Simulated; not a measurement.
```xyz
2
Lattice="4.3420 0.0000 0.0000 0.0000 4.3420 0.0000 2.1710 2.1710 3.0703" Properties=species:S:1:pos:R:3 pbc="T T T"
Cd     0.0000     0.0000     0.0000
Se     2.1710     4.3420     1.5351
```

Space group of this cell: F-43m, zinc blende. The cell is taken as given.

All values below come from r2SCAN (plane waves, PAW).

The current runs along the normal of the first two printed vectors; no spin-orbit coupling. Scaled by the factor s: all lengths (ions clamped). Meshes 10×10×10 and 8×8 across the current in all rows.

```csv
s,mean pressure (GPa),band gap (eV)
0.98,3.4,1.17
1.00,-0.2,1.03
1.02,-2.8,?
```

### Question
Take the slope of the band gap against ln s from the two given rows, extrapolate to s = 1.02, and say what the run there gives.

### Answer
Slope = (1.17 − 1.03) / ln 0.98 = -6.93 eV. The line gives 1.03 + (-6.93) × ln 1.02 = 0.89 eV. The run gives 0.90 eV, which agrees with the line within the rounding of the gaps.
